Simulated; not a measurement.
The structure below was relaxed with PBE-D3(BJ), no spin-orbit coupling.

```
WP2
1.0
    2.98825     0.00000     0.00000
   -1.49412     2.58790     0.00000
    0.00000     0.00000    11.99078
W P
2 4
Cartesian
  0.00000   1.72527   2.99770
  1.49412   0.86263   8.99309
  0.00000   1.72527   7.21826
  1.49412   0.86263   1.22286
  1.49412   0.86263   4.77253
  0.00000   1.72527  10.76792
```

Problem. Find the space group and the Wyckoff positions.

Solution. Space group P6₃/mmc (No. 194); a = b = 2.988 Å, c = 11.991 Å, α = β = 90.00°, γ = 120.00°

| atom | site | symmetry | x | y | z |
|---|---|---|---|---|---|
| W | 2c | -6m2 | 0.3333 | 0.6667 | 0.2500 |
| P | 4f | 3m. | 0.6667 | 0.3333 | 0.1020 |

Problem. Describe the coordination.

Solution. The crystal has 6 atoms in its conventional cell. Cell: a = b = 2.9882 Å, c = 11.9908 Å, α = β = 90.00°, γ = 120.00°. W is surrounded by 6 P at 2.475 Å and 6 W at 2.988 Å. P is surrounded by 3 W at 2.475 Å (trigonal pyramidal). (Neighbours: up to the widest gap in distance over summed covalent radii, below 1.35, at either atom; cation-cation and far metal-metal contacts left out.)

Stability against distortions was not tested. All final runs are without spin polarisation. The cell was made from WS2 by this change: S → P; the result is a hypothetical phase, not in the database extracts checked. WP2 has a high density of states at the Fermi level and may be magnetic at this level.
